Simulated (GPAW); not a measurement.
```
BaSnO3
1.0
    4.05938     0.00000     0.00000
    0.00000     4.05938     0.00000
    0.00000     0.00000     4.05938
Ba Sn O
1 1 3
Direct
  0.50000   0.50000   0.50000
  0.00000   0.00000   0.00000
  0.00000   0.50000   0.00000
  0.50000   0.00000   0.00000
  0.00000   0.00000   0.50000
```

Level of theory: PBE, GPAW PAW datasets PBE (gpaw-data 1.0.1) (plane waves; GPAW).

The set-up and first iterations of a GPAW log for BaSnO₃ (Pm-3m, 5 atoms in the cell):

```
Input parameters:
  convergence: {bands: -2,
                density: 1e-05,
                energy: 1e-05}
  kpts: {gamma: True,
         size: (4, 4, 4)}
  maxiter: 100
  mode: {ecut: 950.0,
         name: pw}
  nbands: -4
  occupations: {fixmagmom: False,
                name: fermi-dirac,
                width: 0.05}
  symmetry: {symmorphic: False,
             tolerance: 0.0005}
  xc: PBE

species:
  Ba:
    name: Barium
    Z: 56.0
    valence: 10
    core: 46
    charge: 0.0
    file: Ba.PBE.gz

    # Using partial waves for Ba as LCAO basis

  Sn:
    name: Tin
    Z: 50.0
    valence: 14
    core: 36
    charge: 0.0
    file: Sn.PBE.gz

    # Using partial waves for Sn as LCAO basis

  O:
    name: Oxygen
    Z: 8.0
    valence: 6
    core: 2
    charge: 0.0
    file: O.PBE.gz

    # Using partial waves for O as LCAO basis

Reference energy: -395411.092722  # eV

Spin-paired calculation

Convergence criteria:
   [... lines left out ...]
  Total Charge: 0.000000

Density mixing:
  Method: separate
  Backend: pulay
  Linear mixing parameter: 0.05
  old densities: 5
  Damping of long wavelength oscillations: 50

Hamiltonian:
  XC and Coulomb potentials evaluated on a 60*60*60 grid
  External potential:
    NoExternalPotential

XC parameters: PBE with 2 nearest neighbor stencil

Number of atoms: 5
Number of atomic orbitals: 26
Number of bands in calculation: 25
Number of valence electrons: 42
Bands to converge: 23

Density initialized from atomic densities
  25 bands from LCAO basis set

Atomic positions and initial magnetic moments

Positions:
   0 Ba     2.029691    2.029691    2.029691    ( 0.0000,  0.0000,  0.0000)
   1 Sn     0.000000    0.000000    0.000000    ( 0.0000,  0.0000,  0.0000)
   2 O      0.000000    2.029691    0.000000    ( 0.0000,  0.0000,  0.0000)
   3 O      2.029691    0.000000    0.000000    ( 0.0000,  0.0000,  0.0000)
   4 O      0.000000    0.000000    2.029691    ( 0.0000,  0.0000,  0.0000)

Unit cell:
           periodic     x           y           z      points  spacing
  1. axis:    yes    4.059382    0.000000    0.000000    30     0.1353
  2. axis:    yes    0.000000    4.059382    0.000000    30     0.1353
  3. axis:    yes    0.000000    0.000000    4.059382    30     0.1353

  Lengths:   4.059382   4.059382   4.059382
  Angles:   90.000000  90.000000  90.000000

Effective grid spacing dv^(1/3) = 0.1353
     iter     time        total  log10-change:
                         energy   eigst   dens
iter:   1 --:--:--   -35.781162   +0.68
iter:   2 --:--:--   -34.825617   +0.17  -0.94
iter:   3 --:--:--   -32.318380   +0.02  -1.01
iter:   4 --:--:--   -32.429024   -0.24  -1.30
iter:   5 --:--:--   -32.190163   -1.16  -1.45
```

Problem. How does the run end?

Solution. The run converged in 31 iterations. Convergence of the loop says nothing yet on basis, mesh or lower states. It ends on: free energy E − TS (from the program's reference atoms) -32.1958 eV; top of the valence band (on the code's own zero) 8.12 eV; gap on the k-point mesh 1.54 eV. The log goes on:

```
   [... 2 lines left out ...]
iter:   8 --:--:--   -32.197209   -2.26  -2.42
iter:   9 --:--:--   -32.197616   -2.38  -3.12
iter:  10 --:--:--   -32.196118   -2.69  -2.70
   [... lines left out ...]
iter:  17 --:--:--   -32.195831c  -4.79  -4.36
iter:  18 --:--:--   -32.195828c  -5.14  -4.04
iter:  19 --:--:--   -32.195826c  -5.44  -4.31
iter:  20 --:--:--   -32.195826c  -5.64  -4.88
iter:  21 --:--:--   -32.195826c  -5.93  -4.76
iter:  22 --:--:--   -32.195826c  -6.51  -5.03c
iter:  23 --:--:--   -32.195826c  -6.59  -5.06c
iter:  24 --:--:--   -32.195826c  -6.72  -4.90
iter:  25 --:--:--   -32.195826c  -7.11  -5.34c
iter:  26 --:--:--   -32.195826c  -0.89  -4.93
iter:  27 --:--:--   -32.195826c  -2.27  -5.68c
iter:  28 --:--:--   -32.195826c  -3.10  -5.75c
iter:  29 --:--:--   -32.195826c  -4.91  -5.50c
iter:  30 --:--:--   -32.195826c  -6.68  -5.87c
iter:  31 --:--:--   -32.195826c  -7.81c -5.93c
Converged after 31 iterations.

Dipole moment: (-0.000000, -0.000000, -0.000000) |e|*Ang

Energy contributions relative to reference atoms: (reference = -395411.092722)

Kinetic:        +67.774052
Potential:      -58.028321
External:        +0.000000
XC:             -42.193364
Entropy (-ST):   -0.000000
Local:           +0.251806
SIC:             +0.000000
--------------------------
Free energy:    -32.195826
Extrapolated:   -32.195826

Showing only first 2 kpts
 Kpt  Band  Eigenvalues  Occupancy
  0    19      7.63583    2.00000
  0    20      7.63583    2.00000
  0    21      9.66532    0.00000
  0    22     13.11300    0.00000

  1    19      7.42576    2.00000
  1    20      7.42576    2.00000
  1    21     11.55397    0.00000
  1    22     14.17204    0.00000

Fermi level: 8.94004

Gap: 1.543 eV
Transition (v -> c):
  (s=0, k=9, n=20, [0.50, 0.50, 0.50]) -> (s=0, k=0, n=21, [0.00, 0.00, 0.00])
Direct/indirect transitions are different
Direct gap: 2.029 eV
Transition at: (s=0, k=0, n=20, [0.00, 0.00, 0.00])
Energy (eV): -32.195826

Forces in eV/Ang:
  0 Ba    0.00000    0.00000    0.00000
  1 Sn    0.00000    0.00000    0.00000
  2 O    -0.00000    0.00000    0.00000
  3 O     0.00000   -0.00000    0.00000
  4 O     0.00000    0.00000    0.00000

Stress tensor:
    -0.088004     0.000000     0.000000
     0.000000    -0.088004     0.000000
     0.000000     0.000000    -0.088004
Stress (GPa, Voigt): [-14.0998 -14.0998 -14.0998   0.       0.       0.    ]
```

For comparison: a first run was changed to give this one (lattice scaled by 0.98), and from it to this one the free energy rises by 44.1 meV/atom and the gap on the mesh goes from 0.774 to 1.543 eV.

The starting cell comes from a database of computed structures (which also holds hypothetical and non-ambient phases and stackings), without a prior relaxation at this level. Its lattice was rescaled by a random factor within 2.5 % of one. For this run, on top of that: lattice scaled by 0.98.

The run was DFT PBE, plane waves, GPAW PAW datasets PBE (gpaw-data 1.0.1). Main settings of its input:

- mode: pw
- ecut: 950 eV
- xc: PBE
- kpts: 4 4 4
- mesh shift (steps): 0 0 0
- occupations.name: fermi-dirac
- occupations.width: 0.05 eV
- nbands: -4
- convergence.density: 1e-05 e/electron
- convergence.energy: 1e-05 eV/electron
- convergence.bands: -2
- symmetry.symmorphic: false
